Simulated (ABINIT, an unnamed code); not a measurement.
An unnamed-code input for a self-consistent single point of ScCoC2 (P4/nmm, 8 atoms in the cell) (DFT, PBEsol, plane waves, PAW files made with PBE):

Unnamed-code input:
```yaml
crystal:
  lattice:
    - [3.34281000, 0.00000000, 0.00000000]
    - [0.00000000, 3.34281000, 0.00000000]
    - [0.00000000, 0.00000000, 7.18148000]
  atoms:
    - { symbol: Sc, position: [0.50000000, 0.00000000, 0.65433000] }
    - { symbol: Sc, position: [0.00000000, 0.50000000, 0.34567000] }
    - { symbol: Co, position: [0.50000000, 0.50000000, 0.00000000] }
    - { symbol: Co, position: [0.00000000, 0.00000000, 0.00000000] }
    - { symbol: C, position: [0.00000000, 0.50000000, 0.85013000] }
    - { symbol: C, position: [0.50000000, 0.00000000, 0.14987000] }
    - { symbol: C, position: [0.50000000, 0.00000000, 0.34670000] }
    - { symbol: C, position: [0.00000000, 0.50000000, 0.65330000] }
kpoints:
  mp_grid: { grid: [8, 8, 4] }
hamiltonian:
  xc: pbesol
  pseudopotentials: { paw: { folder: ./paw }, kind: paw }
scf:
  occupations: { method: gaussian, width: 0.136 }
output:
  forces: true
  eigenvalues: true
  stress: true
```

Question: Give the ABINIT input for the same structure, mesh, smearing and functional.

Answer: This is the input that was run; spellings and numerical settings could be chosen otherwise.

```
# ScCoC2, JTH v2.0 PBE PAW
pp_dirpath "./"
pseudos "Sc.GGA_PBE-JTH.xml, Co.GGA_PBE-JTH.xml, C.GGA_PBE-JTH.xml"
acell 3*1.0
rprim
         6.3169953867    0.0000000000    0.0000000000
         0.0000000000    6.3169953867    0.0000000000
         0.0000000000    0.0000000000   13.5710303695
natom 8
ntypat 3
znucl 21 27 6
typat 1 1 2 2 3 3 3 3
xred
         0.5000000000    0.0000000000    0.6543300000
         0.0000000000    0.5000000000    0.3456700000
         0.5000000000    0.5000000000    0.0000000000
         0.0000000000    0.0000000000    0.0000000000
         0.0000000000    0.5000000000    0.8501300000
         0.5000000000    0.0000000000    0.1498700000
         0.5000000000    0.0000000000    0.3467000000
         0.0000000000    0.5000000000    0.6533000000
ecut 30 Ha
pawecutdg 60 Ha
pawovlp -1
pawxcdev 0
ixc -116133
occopt 7
tsmear 0.00499791
nband 46
kptopt 1
ngkpt 8 8 4
nshiftk 1
shiftk 0 0 0
nstep 80
tolvrs 1.0e-10
prtwf 0
prtden 0
enunit 1
```

Basis, cutoffs, solver keys and any potentials are the target program's own. This input uses DFT, PBEsol, plane waves, PAW (JTH v2.0 PBE PAW, files made for PBE).

The starting cell comes from a database of computed structures (which also holds hypothetical and non-ambient phases and stackings), without a prior relaxation at this level.
